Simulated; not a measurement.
graphite: the defect B on the C site

Level of theory: PBE-D3(BJ), PAW (plane waves to 420 eV). Set-up: 64-site cell; 3×3×4 Γ-centred k-points; start: the C(1) site; energies good to tenths of an eV.

Neighbours after relaxation, in Å: of the B atom: C 1.48, C 1.48, C 1.48.

Formation energies E_f are those of the neutral cell. Chemical conditions: host crystal and elements as references (Δμ(C) = 0.00 eV, Δμ(B) = 0.00 eV; B taken from its element, since no compound that bounds it was computed at this level; only phases computed here count, gases as isolated molecules at 0 K). Reference phases: B: alpha boron, C: graphite.

```tsv
charge	moment (μB)	point group	largest move off a lattice site (Å)	E_f, host crystal and elements as references (eV)
0	not spin-polarised	D3h	0.06	1.04
```

Point groups are those of the whole cell at tolerances of 0.03 and 0.1 Å ("near" where only the looser one holds); none is given for unsettled states.

All states together cost about 14 core-minutes (a rough figure).
